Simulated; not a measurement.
AlN (zinc blende; a metastable form), cell Al32N32, begun in the crystal structure, held near 10 GPa [in the run: it stayed crystalline; mean temperature 310 K (target 300 K)]; MD at a mean temperature of 310 K and a mean pressure of 10.2 GPa, 2.7 ps sampled (in preparation the cell's shape was held), k-points: Γ only, no spin polarisation or spin-orbit coupling.

Prepared at the same level. Nuclei are classical, so zero-point motion is missing. On the run's last frame a denser k-mesh moved the forces by 0.013 eV/Å rms, the static pressure by 0.13 GPa and the free energy by -15 meV/atom, which is about how far such values are converged. Warnings of the run: stress scf threshold loose, symmetry auto disabled.

**Question.** Predict the Al-N-Al angle; density; first peak of g(Al-N); first peak of g(Al-Al) from the program with PBE.

**Answer.** 
The Al-N-Al angle comes out as mean 109°, spread 3°, most frequent near 110°, the density comes out as 3.33 g/cm³ and the first peak of g(Al-N) comes out as 1.87 Å, height 15.3. The first peak of g(Al-Al) is 3.07 Å, height 13.7.
